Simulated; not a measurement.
Take Tl in the hcp (Mg type) structure (space group P6_3/mmc, No. 194; a = 3.520 Å, c = 5.602 Å) as the base.

Method: r2SCAN (PAW, no spin-orbit coupling).

Before the change:

The lattice parameter a comes out as 3.520 Å. The c/a ratio comes out as 1.591 and the band gap is zero.

Perturbation: a hydrostatic pressure of 75 GPa.

### Question
Predict the new lattice parameter a.

### Answer
The lattice parameter a shrinks by 0.613 Å (3.520 Å → 2.907 Å).

### Question
What does the calculation give for the c/a ratio after the change?

### Answer
The c/a ratio grows by 0.053 (1.591 → 1.644).

### Question
Estimate the effect on the band gap.

### Answer
The band gap stays zero.

Load acts through the strain it causes; cell and atoms are relaxed under it. Stability against distortions was not tested. No other phases were tried under pressure.
